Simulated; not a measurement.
**SrCl2 under a change: uniaxial strain ε_zz = −1.00 %**

The reference is SrCl2 in the fluorite structure (space group Fm-3m, No. 225; a = 7.041 Å). Axes: x, y, z lie along the cube axes.

The change: the cell is compressed by 1.00 % along z with no lateral relaxation; the atoms relax in the strained cell.

Level of theory: PBE (PAW, no SOC). k-mesh 8×8×8 (Γ-centred); smearing 0.05 eV (Fermi–Dirac).

The volume per atom falls by 0.29 Å³ (29.09 Å³ → 28.80 Å³) and the shortest interatomic distance drops by 0.010 Å, from 3.049 Å to 3.039 Å. The energy grows by 0.6 meV/atom and the band gap is nearly the same (5.24 eV against 5.23 eV). The gap character amounts to indirect, M → Γ and the electron mass goes from 0.38 mₑ (at Γ) to 0.40 mₑ along z, 0.38 mₑ across (at Γ). The stress (xx, yy, zz, yz, xz, xy; compression positive) comes out as (0.18, 0.18, 0.69, 0.00, 0.00, 0.00) GPa.

Cost of the whole job for the changed cell (relaxation, final SCF and bands): around 16 core-seconds (rough).

Effective masses come from finite differences of ±0.01 Å⁻¹. Whether these cells are dynamically stable was not tested. Labels are those of the standard path for the cell's own space group.
